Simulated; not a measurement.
Adsorption energy and surface dipole of O on monolayer 1H MoS2, one in a 3x3 cell, started at the site 'bridge S-S (span 3.2 Å)', worked from the runs' numbers; total energies count from the potentials' own zero.

Host crystal: monolayer 1H MoS2, with a band gap (PBE, scalar-relativistic without spin-orbit coupling).

Computed with RPBE, at the PBE geometry (plane waves to 420 eV, PAW).

Model: 28-atom slab, 2x2x1 mesh, Fermi-Dirac 0.01 eV, dipole correction, single point; on the structure that PBE left under its start's symmetry; spin-polarised, no spin-orbit, no U, no dispersion correction. The starting moment vanished. At the end it is bonded to S. In PBE it is, or lies within 0.03 eV of, the lowest of the starts that converged; the order may differ at this level.

| quantity | value |
|---|---|
| slab with the adsorbate | -61557.686 eV |
| clean slab, same cell and mesh | -60990.444 eV |
| reference, ½ O2(g) | -566.945 eV |
| area of the cell | 79.05 Å² |
| change of the step from the bottom to the top vacuum level | 0.485 eV |

Problem. What is the adsorption energy against this reference?

Solution. E(slab + adsorbate) − E(slab) − E(reference) = -0.30 eV, so in this state the adsorbate is more stable than in the reference, at a coverage of 1.27 a nm².

Problem. What dipole does adsorption add to the slab along the outward normal (Helmholtz relation, ε₀ = 0.005526 e/(V·Å))?

Solution. p = −ε₀·A·ΔV = -0.212 e·Å = -1.02 D; its negative end points to the vacuum, which raises the vacuum level.
